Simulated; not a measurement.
Start of a relaxation of Os (hexagonal close-packed start, 20-atom cell):

```
CELL_PARAMETERS angstrom
      0.00000    -4.75644     4.32631
      2.74613     4.75644     4.32631
     -5.49226     0.00000     4.32631
ATOMIC_POSITIONS crystal
  Os 0.70000 0.53333 0.01667
  Os 0.50000 0.33333 0.41667
  Os 0.10000 0.43333 0.71667
  Os 0.50000 0.83333 0.91667
  Os 0.90000 0.23333 0.11667
  Os 0.30000 0.63333 0.31667
  Os 0.70000 0.03333 0.51667
  Os 0.90000 0.73333 0.61667
  Os 0.30000 0.13333 0.81667
  Os 0.10000 0.93333 0.21667
  Os 0.10000 0.76667 0.88333
  Os 0.90000 0.56667 0.28333
  Os 0.50000 0.66667 0.58333
  Os 0.90000 0.06667 0.78333
  Os 0.30000 0.46667 0.98333
  Os 0.70000 0.86667 0.18333
  Os 0.10000 0.26667 0.38333
  Os 0.30000 0.96667 0.48333
  Os 0.70000 0.36667 0.68333
  Os 0.50000 0.16667 0.08333
```

Calculation: PBE (plane waves to 420 eV, PAW). Spin–orbit coupling is left out. Its k-point mesh 6×5×5, Fermi–Dirac width 0.05 eV.

Held fixed: nothing of the cell; free forces relaxed under 0.03 eV/Å.

**Question.** What does it relax into, and how much energy is released?

**Answer.** The energy falls by 0.041 eV, and the end has space group P6_3/mmc, the same as the start's, to within a small tolerance: the run did not enforce the hexagonal symmetry, and the cell ends very slightly distorted.

```
CELL_PARAMETERS angstrom
     -0.00034    -4.77241     4.34356
      2.75328     4.77368     4.34474
     -5.50947     0.00118     4.34529
ATOMIC_POSITIONS crystal
  Os 0.70003 0.53340 0.01658
  Os 0.50003 0.33340 0.41658
  Os 0.10003 0.43340 0.71658
  Os 0.50003 0.83340 0.91658
  Os 0.90003 0.23340 0.11658
  Os 0.30003 0.63340 0.31658
  Os 0.70003 0.03340 0.51658
  Os 0.90003 0.73340 0.61658
  Os 0.30003 0.13340 0.81658
  Os 0.10003 0.93340 0.21658
  Os 0.09997 0.76660 0.88342
  Os 0.89997 0.56660 0.28342
  Os 0.49997 0.66660 0.58342
  Os 0.89997 0.06660 0.78342
  Os 0.29997 0.46660 0.98342
  Os 0.69997 0.86660 0.18342
  Os 0.09997 0.26660 0.38342
  Os 0.29997 0.96660 0.48342
  Os 0.69997 0.36660 0.68342
  Os 0.49997 0.16660 0.08342
```
